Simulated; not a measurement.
Take SnTe in the rock salt structure (space group Fm-3m, No. 225; a = 6.409 Å) as the base. Axes: x, y, z lie along the cube axes.

Method: PBE (plane waves to 420 eV, PAW, without spin-orbit coupling).

Base values:

The band gap is 0.05 eV.

Now apply this change: the cell is compressed by 2.00 % along z with no lateral relaxation, atoms relaxed at fixed cell.

Q: How does this affect the band gap?

A: The band gap changes from 0.05 eV to zero.

Q: What happens to the energy relative to the base?

A: The energy goes up by 5.2 meV/atom.

Spin-orbit coupling, missing from the scalar runs, can matter with Te. The cells carry an imposed strain or load. Whether these cells are dynamically stable was not tested. The final runs are not spin-polarised. Gaps under 0.05 eV, about the width of the smearing, are given as zero. A zero or small gap of SnTe can be the functional's error rather than a property of the material.

The program is a first-principles code.
